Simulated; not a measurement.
TiN (rock salt; ideal stoichiometry), cell Ti32N32, begun in the crystal structure [in the run: it stayed crystalline; mean temperature 308 K (target 300 K)]; MD at a mean temperature of 308 K and a mean pressure of 0.3 GPa, 3.1 ps sampled (in preparation the cell's shape was held), k-points: one point, (1/4, 1/4, 1/4), no spin polarisation or spin-orbit coupling.

Prepared at the same level. The single k-point off the zone centre breaks the cell's symmetry and adds a spurious shear stress. Nuclei are classical, so zero-point motion is missing. On the run's last frame a denser k-mesh moved the forces by 0.143 eV/Å rms, the static pressure by -0.17 GPa and the free energy by -2 meV/atom, which is about how far such values are converged. Warnings of the run: stress scf threshold loose, symmetry auto disabled.

Problem. Estimate the volume per atom; N-Ti-N angle; first peak of g(N-N); first peak of g(N-Ti); coordination of Ti (bonds up to N-Ti 2.94 Å) that PBE returns for this input.

Solution. 
- volume per atom: 9.7 Å³
- N-Ti-N angle: mean 107°, spread 34°, most frequent near 88°
- first peak of g(N-N): 3.01 Å, height 12.1
- first peak of g(N-Ti): 2.13 Å, height 11.2
- coordination of Ti (bonds up to N-Ti 2.94 Å): 6.00 (6-fold 100 %)
